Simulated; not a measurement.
AuSb2 (Pa-3), PBEsol, DFPT electron-phonon coupling, linearised Boltzmann equation run with an electronic-structure code. Phonon-limited resistivity 21.6 μΩ·cm at 300 K, 29.2 μΩ·cm at 400 K, current-weighted mean free path 8.5 nm.

### Question
Estimate the resistivity of a 80 nm square wire with diffuse walls from ρ ≈ ρ₀(1 + 3ℓ/4d).

### Answer
1 + 0.75 × 8.5/80 = 1.08, so ρ ≈ 23.3 μΩ·cm and a line 1 μm long has 36.4 Ω. The formula is the free-electron limit for d well above ℓ; grain boundaries add to it.

### Question
What is the classical skin depth at 1 GHz (nonmagnetic, μ₀ = 1.257×10⁻⁶ H/m)?

### Answer
δ = √(ρ/(π f μ₀)) = 7400 nm.

### Question
What temperature coefficient of resistance follows, and how does it compare with 1/T?

### Answer
(ρ₄₀₀ − ρ₃₀₀)/(100 K × ρ₃₀₀) = 3.52×10⁻³ K⁻¹, against 1/T = 3.33×10⁻³ K⁻¹ for a resistivity proportional to T. It lies slightly higher, as the computed resistivity rises a little faster than in proportion to T between 300 and 400 K; impurities would add a constant and lower it.

A metal at this level (no band gap). Only scattering by harmonic phonons is included (no impurities, grain boundaries, electron-electron scattering or thermal expansion). Spin-orbit coupling is left out, which matters with elements this heavy. The run warned that the eigensolver left some states short of its tolerance. Halving the electron mesh (12x12x12) moves the resistivity by up to 5 % at 300 K, the mean free path by up to 5 %. Smearing 0.20 eV; phonons on a 2x2x2 q mesh, which this run doesn't test.

Formula and space group known from diffraction (Crystallography Open Database), not checked to be the room-temperature form: AuSb2 (Pa-3).
